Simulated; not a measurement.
Alloy series in PbTiO3

The reference is PbTiO$_{3}$ in the cubic perovskite structure (space group Pm-3m, No. 221).

```cif
data_O3PbTi
_chemical_formula_sum 'Pb1 Ti1 O3'
_space_group_name_H-M_alt 'P 1'
_space_group_IT_number 1
_cell_length_a 3.91924
_cell_length_b 3.91924
_cell_length_c 3.91924
_cell_angle_alpha 90.000
_cell_angle_beta 90.000
_cell_angle_gamma 90.000
loop_
_space_group_symop_operation_xyz
  'x, y, z'
loop_
_atom_site_label
_atom_site_type_symbol
_atom_site_fract_x
_atom_site_fract_y
_atom_site_fract_z
_atom_site_occupancy
Pb1 Pb 0.00000 0.00000 0.00000 1
Ti1 Ti 0.50000 0.50000 0.50000 1
O1 O 0.00000 0.50000 0.50000 1
O2 O 0.50000 0.50000 0.00000 1
O3 O 0.50000 0.00000 0.50000 1
```

The other end (x = 1) is TiCO3 in the cubic perovskite structure (space group Pm-3m, No. 221; a hypothetical phase, not in the database extracts checked): 10.86 Å³/atom, gap zero; this end may not be an ambient phase.

C replaces a fraction x of Pb; each row is one arrangement (x, atoms in the cell, starting space group or random), fully relaxed.

The values are results of DFT with PBEsol, PAW potentials and a 420 eV plane-wave cutoff, no SOC, not measurements.

Notes on the quantities. mixing energy: to 0.01 eV only: unlike meshes or grids; against an end that may be hypothetical; deviation of the volume from the linear: Vegard-type) interpolation.

| variant | mixing energy | band gap | density | deviation of the volume from the linear |
|---|---|---|---|---|
| base | – | 1.57 eV | 8.36 g/cm³ | – |
| x(C) = 0.5, 10 atoms, P4/mmm (arrangement B) | -0.01 eV/atom | 0.05 eV | 5.97 g/cm³ | -0.1 % |
| x(C) = 0.5, 10 atoms, Fm-3m | -0.01 eV/atom | zero | 5.95 g/cm³ | +0.1 % |
| x(C) = 0.5, 10 atoms, P4/mmm (arrangement A) | 0.00 eV/atom | zero | 5.97 g/cm³ | -0.2 % |

Each cell is one ordered arrangement of few atoms, which overstates ordering effects compared with a random alloy. With Pb present, leaving out spin-orbit coupling can change the band edges. Whether these cells are dynamically stable was not tested. No Hubbard U is applied, and correlation can decide whether such a compound is a metal. The final runs are not spin-polarised. Many cubic perovskites are stable only at high temperature; tilts and polar distortions were not tested. This is not the structure that PbTiO3 has at room temperature and ambient pressure. The zero or small gap of Ti2PbCO6 can change with the level of theory.
